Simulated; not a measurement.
System: CaZrN₂ (R-3m, No. 166; start mp-1029267). Method: PBE0 form with 10 % exact exchange (PAW).

Run with plane-wave cutoff 460 eV, 8×8×8 k mesh, Fermi–Dirac smearing 0.01 eV, scalar-relativistic PAW data made under PBE.

Cell (relaxed with PBEsol):

```yaml
crystal:
  lattice:
    - [1.64296, 0.94856, 5.55596]
    - [-1.64296, 0.94856, 5.55596]
    - [0.00000, -1.89713, 5.55596]
  atoms:
    - { symbol: Ca, position: [0.00000, 0.00000, 0.00000] }
    - { symbol: Zr, position: [0.50000, 0.50000, 0.50000] }
    - { symbol: N, position: [0.23853, 0.23853, 0.23853] }
    - { symbol: N, position: [0.76147, 0.76147, 0.76147] }
```

**Question.** What does this level give for the band gap, smallest direct gap on the k points sampled and direct gap at Γ?

**Answer.** 
* **band gap**: 1.04 eV (on the SCF k mesh)
* **smallest direct gap on the k points sampled**: 1.70 eV
* **direct gap at Γ**: 3.39 eV

Note: cell and atoms aren't relaxed at this level (pressure 4.3 GPa).

Spin–orbit coupling is not included.

Computed values are for the static lattice.

It cost around 6 core-minutes (rough) of CPU time.

A start named mp-… is a Materials Project structure, which can be a computed phase never made.

The program is an electronic-structure code.
